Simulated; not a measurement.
# How far PBE and r2SCAN part for ZnSnP2, uniaxial strain ε_zz = +0.62 %

The parent structure is ZnSnP2 in the chalcopyrite structure (space group I-42d, No. 122; a = 5.702 Å, c = 11.436 Å). Axes: x, y, z lie along a, b, c of the conventional cell.

(Cell as relaxed with PBE.)

Levels (PAW): PBE (420 eV, without spin-orbit coupling); r2SCAN (500 eV, spin-orbit coupling left out).

Each level relaxes its own structure.

```tsv
base	PBE	r2SCAN
volume per atom	23.24 Å³	22.60 Å³
lattice parameter a	5.702 Å	5.650 Å
band gap	0.68 eV	1.25 eV
```

Now apply this change: uniaxial strain ε_zz = +0.62 %, all other strain components held at zero, atoms relaxed at fixed cell.

```json
[
 {"quantity": "band gap", "PBE": "0.64 eV", "r2SCAN": "1.21 eV"},
 {"quantity": "stress (xx, yy, zz, yz, xz, xy; compression positive)", "PBE": "(-0.29, -0.29, -0.62, 0.00, 0.00, 0.00) GPa", "r2SCAN": "(-0.32, -0.32, -0.70, 0.00, 0.00, 0.00) GPa"},
 {"quantity": "shift of the gap caused by the change", "PBE": "-0.04 eV", "r2SCAN": "-0.05 eV"}
]
```

PBE's band gap lies 0.57 eV below r2SCAN's. Neither level is exact; r2SCAN is the comparison here, not a measurement.

Stability against distortions was not tested.
